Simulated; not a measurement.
Step 2 of the relaxation of Al vacancy + Ru on the Al site in fcc Al, charge 0: positions (Å) and forces (eV/Å). Method: PBE, PAW (plane waves to 420 eV). 4×4×4 shifted k-points, no spin polarisation. The relaxation began from host sites. No random moves were made, so the site's symmetry is held.

```
107
Lattice="12.1259 0.0000 0.0000 0.0000 12.1259 0.0000 0.0000 0.0000 12.1259" Properties=species:S:1:pos:R:3:forces:R:3 pbc="T T T"
Ru     0.0000     2.1578     2.1578    0.0000   -0.2682   -0.2682
Al     1.8599     0.0908     1.9572   -0.0337   -0.1769    0.0043
Al     1.8599     1.9572     0.0908   -0.0337    0.0043   -0.1769
Al     0.0000     0.0852     3.9563    0.0000   -0.1096    0.1860
Al     0.0000     2.0203     6.0752    0.0000   -0.0059    0.0952
Al     1.9984     0.0219     6.0355   -0.0131    0.0083   -0.0447
Al     1.9527     2.0213     3.9701    0.1734   -0.0150    0.1567
Al     0.0000     0.0024     8.0879    0.0000   -0.0179   -0.0131
Al     0.0000     1.9809    10.1325    0.0000    0.0189   -0.0842
Al     1.9709     0.0077    10.1500    0.0086    0.0265    0.0310
Al     2.0123     2.0163     8.0836    0.0245    0.0029    0.0273
Al     0.0000     3.9563     0.0852    0.0000    0.1860   -0.1096
Al     0.0000     6.0752     2.0203    0.0000    0.0952   -0.0059
Al     1.9527     3.9701     2.0213    0.1734    0.1567   -0.0150
Al     1.9984     6.0355     0.0219   -0.0131   -0.0447    0.0083
Al     0.0000     3.9786     3.9786    0.0000    0.2688    0.2688
Al     0.0000     6.0567     6.0567    0.0000    0.0160    0.0160
Al     1.9988     4.0197     6.0409   -0.0114   -0.0131   -0.0259
Al     1.9988     6.0409     4.0197   -0.0114   -0.0259   -0.0131
Al     0.0000     4.0241     8.0915    0.0000    0.0217    0.0433
Al     0.0000     6.0497    10.1188    0.0000    0.0012   -0.0218
Al     1.9924     4.0102    10.1381   -0.0007   -0.0097    0.0414
Al     2.0179     6.0546     8.0877    0.0124   -0.0003   -0.0067
Al     0.0000     8.0879     0.0024    0.0000   -0.0131   -0.0179
Al     0.0000    10.1325     1.9809    0.0000   -0.0842    0.0189
Al     2.0123     8.0836     2.0163    0.0245    0.0273    0.0029
Al     1.9709    10.1500     0.0077    0.0086    0.0310    0.0265
Al     0.0000     8.0915     4.0241    0.0000    0.0433    0.0217
Al     0.0000    10.1188     6.0497    0.0000   -0.0218    0.0012
Al     2.0179     8.0877     6.0546    0.0124   -0.0067   -0.0003
Al     1.9924    10.1381     4.0102   -0.0007    0.0414   -0.0097
Al     0.0000     8.0909     8.0909    0.0000    0.0055    0.0055
Al     0.0000    10.1425    10.1425    0.0000   -0.0213   -0.0213
Al     2.0163     8.0841    10.1130    0.0133   -0.0043   -0.0088
Al     2.0163    10.1130     8.0841    0.0133   -0.0088   -0.0043
Al     4.0050     0.0186     0.0186   -0.0384    0.0080    0.0080
Al     4.0413     2.0146     2.0146    0.0563   -0.0038   -0.0038
Al     6.0629     0.0070     2.0153    0.0000   -0.0295    0.0011
Al     6.0629     2.0153     0.0070    0.0000    0.0011   -0.0295
Al     3.9999     0.0238     4.0022   -0.0524   -0.0001   -0.0229
Al     4.0295     2.0178     6.0542    0.0265   -0.0038    0.0095
Al     6.0629    -0.0002     6.0516    0.0000   -0.0126    0.0031
Al     6.0629     2.0163     4.0289    0.0000    0.0033    0.0404
Al     4.0247     0.0010     8.0928    0.0073   -0.0092   -0.0030
Al     4.0181     2.0141    10.1262    0.0123   -0.0003   -0.0205
Al     6.0629     0.0027    10.1146    0.0000   -0.0065   -0.0144
Al     6.0629     2.0155     8.0888    0.0000   -0.0020    0.0040
Al     3.9999     4.0022     0.0238   -0.0524   -0.0229   -0.0001
Al     4.0295     6.0542     2.0178    0.0265    0.0095   -0.0038
Al     6.0629     4.0289     2.0163    0.0000    0.0404    0.0033
Al     6.0629     6.0516    -0.0002    0.0000    0.0031   -0.0126
Al     4.0178     4.0199     4.0199   -0.0237   -0.0064   -0.0064
Al     4.0252     6.0500     6.0500   -0.0120   -0.0168   -0.0168
Al     6.0629     4.0357     6.0568    0.0000    0.0126    0.0101
Al     6.0629     6.0568     4.0357    0.0000    0.0101    0.0126
Al     4.0347     4.0381     8.0876    0.0126    0.0164   -0.0049
Al     4.0236     6.0472    10.1247    0.0019   -0.0097    0.0102
Al     6.0629     4.0338    10.1180    0.0000    0.0168   -0.0070
Al     6.0629     6.0566     8.0906    0.0000    0.0295   -0.0024
Al     4.0247     8.0928     0.0010    0.0073   -0.0030   -0.0092
Al     4.0181    10.1262     2.0141    0.0123   -0.0205   -0.0003
Al     6.0629     8.0888     2.0155    0.0000    0.0040   -0.0020
Al     6.0629    10.1146     0.0027    0.0000   -0.0144   -0.0065
Al     4.0347     8.0876     4.0381    0.0126   -0.0049    0.0164
Al     4.0236    10.1247     6.0472    0.0019    0.0102   -0.0097
Al     6.0629     8.0906     6.0566    0.0000   -0.0024    0.0295
Al     6.0629    10.1180     4.0338    0.0000   -0.0070    0.0168
Al     4.0338     8.0845     8.0845    0.0302   -0.0032   -0.0032
Al     4.0316    10.1181    10.1181   -0.0028    0.0064    0.0064
Al     6.0629     8.0865    10.1179    0.0000   -0.0110   -0.0272
Al     6.0629    10.1179     8.0865    0.0000   -0.0272   -0.0110
Al     8.1209     0.0186     0.0186    0.0384    0.0080    0.0080
Al     8.0846     2.0146     2.0146   -0.0563   -0.0038   -0.0038
Al    10.2659     0.0908     1.9572    0.0337   -0.1769    0.0043
Al    10.2659     1.9572     0.0908    0.0337    0.0043   -0.1769
Al     8.1260     0.0238     4.0022    0.0524   -0.0001   -0.0229
Al     8.0964     2.0178     6.0542   -0.0265   -0.0038    0.0095
Al    10.1275     0.0219     6.0355    0.0131    0.0083   -0.0447
Al    10.1732     2.0213     3.9701   -0.1734   -0.0150    0.1567
Al     8.1011     0.0010     8.0928   -0.0073   -0.0092   -0.0030
Al     8.1077     2.0141    10.1262   -0.0123   -0.0003   -0.0205
Al    10.1550     0.0077    10.1500   -0.0086    0.0265    0.0310
Al    10.1135     2.0163     8.0836   -0.0245    0.0029    0.0273
Al     8.1260     4.0022     0.0238    0.0524   -0.0229   -0.0001
Al     8.0964     6.0542     2.0178   -0.0265    0.0095   -0.0038
Al    10.1732     3.9701     2.0213   -0.1734    0.1567   -0.0150
Al    10.1275     6.0355     0.0219    0.0131   -0.0447    0.0083
Al     8.1081     4.0199     4.0199    0.0237   -0.0064   -0.0064
Al     8.1006     6.0500     6.0500    0.0120   -0.0168   -0.0168
Al    10.1270     4.0197     6.0409    0.0114   -0.0131   -0.0259
Al    10.1270     6.0409     4.0197    0.0114   -0.0259   -0.0131
Al     8.0912     4.0381     8.0876   -0.0126    0.0164   -0.0049
Al     8.1022     6.0472    10.1247   -0.0019   -0.0097    0.0102
Al    10.1335     4.0102    10.1381    0.0007   -0.0097    0.0414
Al    10.1080     6.0546     8.0877   -0.0124   -0.0003   -0.0067
Al     8.1011     8.0928     0.0010   -0.0073   -0.0030   -0.0092
Al     8.1077    10.1262     2.0141   -0.0123   -0.0205   -0.0003
Al    10.1135     8.0836     2.0163   -0.0245    0.0273    0.0029
Al    10.1550    10.1500     0.0077   -0.0086    0.0310    0.0265
Al     8.0912     8.0876     4.0381   -0.0126   -0.0049    0.0164
Al     8.1022    10.1247     6.0472   -0.0019    0.0102   -0.0097
Al    10.1080     8.0877     6.0546   -0.0124   -0.0067   -0.0003
Al    10.1335    10.1381     4.0102    0.0007    0.0414   -0.0097
Al     8.0921     8.0845     8.0845   -0.0302   -0.0032   -0.0032
Al     8.0942    10.1181    10.1181    0.0028    0.0064    0.0064
Al    10.1096     8.0841    10.1130   -0.0133   -0.0043   -0.0088
Al    10.1096    10.1130     8.0841   -0.0133   -0.0088   -0.0043
```

The cell's energy here lies 0.067 eV above the relaxed end, reached after 5 steps.
